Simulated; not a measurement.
**Ti-slab (√3×√3) on hBN (2×2), twisted by 30.0° (the planes next to the gap being B/N below and Ti above; layers strained to one cell); the local minimum reached from a spacing of 2.1 Å, and another start can end elsewhere**

Calculation: PBE+D3(BJ) (plane waves to 420 eV, PAW). Scalar-relativistic, without spin–orbit coupling; the runs are not spin-polarised. Its k-point mesh 9×9×1, Fermi–Dirac width 0.05 eV. A dipole correction is on.

gap in height between the topmost atom of the buckled hBN sheet (a B atom) and the lowest Ti plane: 1.98 Å
step of the vacuum level across the stack (top less bottom): +1.31 eV
in-plane strain of Ti-slab against the same thin slab relaxed alone: +0.6 %
interaction energy of the frozen layers: -96.3 meV/Å²
end of the far start of the same cell: spacing 3.46 Å, energy +31.9 meV/Å² against this one
interaction energy without the D3 term at this geometry: -42.6 meV/Å²
work functions of the lower and upper faces: 3.14 and 4.45 eV
estimate of the barrier from a rigid shift of the sheet's edges: withheld, since binding this strong or this close can mix the sheet's bands with the metal's
work function of the free Ti-slab face: 4.52 eV
electron barrier by the Schottky–Mott rule, from the layers frozen as in the stack: 2.56 eV

```
Ti3BN
1.0
    5.01764     0.00000     0.00000
   -2.50882     4.34540     0.00000
    0.00000     0.00000    28.00000
B N Ti
4 4 12
Direct
  0.15830   0.33035   0.33685
  0.17205   0.84170   0.33685
  0.66667   0.33333   0.34611
  0.66965   0.82795   0.33685
  0.33215   0.17597   0.33575
  0.33333   0.66667   0.34046
  0.82403   0.15618   0.33575
  0.84382   0.66785   0.33575
  0.34640   0.33135   0.41697
  0.66865   0.01505   0.41697
  0.98495   0.65360   0.41697
  0.33056   0.99751   0.49695
  0.66695   0.66944   0.49695
  0.00249   0.33305   0.49695
  0.33333   0.33333   0.58110
  0.66667   0.00000   0.58110
  0.00000   0.66667   0.58110
  0.33333   0.00000   0.65828
  0.66667   0.66667   0.65828
  0.00000   0.33333   0.65828
```
